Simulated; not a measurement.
Start from SiC in the zinc blende structure (space group F-43m, No. 216; a = 4.329 Å). Axes: x, y, z lie along the cube axes.

The values are results of LDA/PAW, scalar-relativistic without spin-orbit coupling, not measurements.

Strains are applied to the cell and any free atomic positions relax.

One change was made to it. Results:

The energy rises by 8.0 meV/atom; the shortest interatomic distance decreases by 0.029 bohr (3.542 bohr → 3.513 bohr); the valley order (the lowest conduction-band minima on the path, energy above the VBM, named in the base's zone) goes from X along ⟨100⟩ 1.30 eV to X along [001] 1.01 eV; X along [100] 1.25 eV.

### Question
Name the change that was made.
A) uniaxial strain ε_zz = +2.50 %
B) uniaxial strain ε_zz = +3.00 %
C) uniaxial strain ε_zz = −2.00 %
D) uniaxial strain ε_zz = −1.50 %
E) uniaxial strain ε_zz = −2.50 %

### Answer
E, uniaxial strain ε_zz = −2.50 %. For comparison, the valley order in the other runs: uniaxial strain ε_zz = +3.00 % gives X along [010] 1.17 eV; X along [001] 1.44 eV; uniaxial strain ε_zz = −1.50 % gives X along [001] 1.13 eV; X along [100] 1.27 eV; uniaxial strain ε_zz = +2.50 % gives X along [010] 1.19 eV; X along [001] 1.42 eV; uniaxial strain ε_zz = −2.00 % gives X along [001] 1.07 eV; X along [100] 1.26 eV.

The levels and masses belong to the bands next to the band gap. Stability against distortions was not tested.
